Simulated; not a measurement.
GaN: x(B) = 0.25, 8 atoms, P-4m2

Base system: GaN in the zinc blende structure (space group F-43m, No. 216; a = 4.4982 Å).

The other end (x = 1) is BN in the zinc blende structure (space group F-43m, No. 216): 5.88 Å³/atom, gap 4.99 eV.

The change: a fraction x = 0.25 of the Ga sites is given to B, ordered in a cell of 8 atoms (starting symmetry P-4m2) and fully relaxed.

All numbers come from an electronic-structure code, r2SCAN, PAW, cutoff 500 eV, no SOC, earlier PAW set. Γ-centred 11×11×4 mesh, Fermi–Dirac width 0.05 eV, for the changed cell.

The volume per atom falls by 1.53 Å³ to 9.85 Å³ and the density falls by 0.29 g/cm³, from 6.11 g/cm³ to 5.82 g/cm³. The shortest interatomic distance falls by 0.243 Å, from 1.948 Å to 1.705 Å and the band gap grows by 0.696 eV (2.17 eV → 2.86 eV). The gap character (in this cell's own zone, which can be folded) is still direct at Γ and the electron mass becomes 0.30 mₑ along c, 0.24 mₑ across (at Γ) (base: 0.17 mₑ (at Γ)). The valence-band top at Γ (three highest levels, from the VBM) becomes 0.00, 0.00, -0.64 eV (base: 0.00, 0.00, 0.00 eV) and the mixing energy amounts to +0.255 eV/atom. The bowing parameter b of this ordering, from Eg = [1−x] Eg[0] + x Eg[1] − b x [1−x], comes out as 0.1 eV and the mean first-shell distances comes out as Ga–N 1.914 Å (end compound 1.948 Å), B–N 1.705 Å (end compound 1.563 Å).

Cost of the whole job for the changed cell (relaxation, final SCF and bands): roughly 5 core-minutes.

These are small ordered cells, not random alloys; other orderings at the same x differ. Masses are band curvatures over ±0.01 Å⁻¹ around the edge. Whether these cells are dynamically stable was not tested. This is not the structure that GaN has at room temperature and ambient pressure. k-point labels follow each cell's own Brillouin zone.
